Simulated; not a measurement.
Base system: PbSe (space group Cmcm, No. 63; a cell from a computed database, its experimental status unchecked; a layered crystal).

```
PbSe
1.0
    2.13740    -5.99614     0.00000
    2.13740     5.99614     0.00000
    0.00000     0.00000     4.43296
Pb Se
2 2
Direct
  0.62841   0.37159   0.75000
  0.37159   0.62841   0.25000
  0.86264   0.13736   0.75000
  0.13736   0.86264   0.25000
```

The other end (x = 1) is PbO (space group Cmcm, No. 63; a hypothetical phase, not in the database extracts checked; a layered crystal): 19.11 Å³/atom, gap 1.72 eV; this end may not be an ambient phase.

Method: r2SCAN+rVV10 (PAW; 500 eV plane waves; scalar-relativistic without spin-orbit coupling), earlier PAW set.

For the base:

The band gap is 1.17 eV and the volume per atom is 28.41 Å³.

One thing is altered: a fraction x = 0.167 of the Se sites is given to O, ordered in a cell of 12 atoms (starting symmetry C2) and fully relaxed.

Tabulated Pauling electronegativity and covalent radius: Se 2.55, 1.20 Å; O 3.44, 0.66 Å.

Starting cell:

```yaml
crystal:
  lattice:
    - [-4.19562, 0.00000, 4.35084]
    - [-2.09781, 5.88507, -4.35084]
    - [-2.09781, -5.88507, -4.35084]
  atoms:
    - { symbol: Pb, position: [0.91667, 0.45493, 0.71174] }
    - { symbol: Pb, position: [0.58333, 0.78826, 0.04507] }
    - { symbol: Pb, position: [0.25000, 0.12159, 0.37841] }
    - { symbol: Pb, position: [0.75000, 0.87841, 0.62159] }
    - { symbol: Pb, position: [0.41667, 0.21174, 0.95493] }
    - { symbol: Pb, position: [0.08333, 0.54507, 0.28826] }
    - { symbol: Se, position: [0.91667, 0.22069, 0.94598] }
    - { symbol: Se, position: [0.58333, 0.55402, 0.27931] }
    - { symbol: Se, position: [0.25000, 0.88736, 0.61264] }
    - { symbol: O, position: [0.75000, 0.11264, 0.38736] }
    - { symbol: Se, position: [0.41667, 0.44598, 0.72069] }
    - { symbol: Se, position: [0.08333, 0.77931, 0.05402] }
```

Q: What happens to the mixing energy?

A: The mixing energy amounts to +80 meV/atom (against an end that may be hypothetical).

Q: What happens to the band gap?

A: The band gap shrinks by 0.39 eV, from 1.17 eV to 0.78 eV.

Q: Predict the new volume per atom.

A: The volume per atom drops by 1.234 Å³, from 28.41 Å³ to 27.17 Å³.

These are small ordered cells, not random alloys; other orderings at the same x differ. Spin-orbit coupling, missing from the scalar runs, can matter with Pb. Stability against distortions was not tested. PbO changed shape or symmetry markedly on relaxing and may have left the parent's structure type. This is not the structure that PbSe has at room temperature and ambient pressure.
